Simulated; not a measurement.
# Hypothetical fluorite HfGe2: pressure 2.1 GPa

The parent structure is HfGe2 in the fluorite structure (space group Fm-3m, No. 225; a = 6.357 Å; a hypothetical phase, not in the database extracts checked).

One thing is altered: a hydrostatic pressure of 2.1 GPa.

Method: PBEsol, scalar-relativistic without spin-orbit coupling, earlier PAW set. k-mesh 13×13×13 (Γ-centred); smearing 0.05 eV (Fermi–Dirac).

```tsv
quantity	base	changed	shift
volume per atom	21.40 Å³	20.91 Å³	-0.49 Å³
density	8.37 g/cm³	8.57 g/cm³	+0.20 g/cm³
lattice parameter a	12.012 bohr	11.919 bohr	-0.093 bohr
enthalpy H = E + PV relative to the base's energy	–	+0.28 eV/atom	–
band gap	zero	zero	–
```

Final structure:

```xyz
3
Lattice="0.0000 3.1537 3.1537 3.1537 0.0000 3.1537 3.1537 3.1537 0.0000" Properties=species:S:1:pos:R:3 pbc="T T T"
Hf     0.0000     0.0000     0.0000
Ge     1.5769     1.5769     1.5769
Ge     4.7306     4.7306     4.7306
```

Load acts through the strain it causes; cell and atoms are relaxed under it. No phonon test of stability was made. All final runs are without spin polarisation.
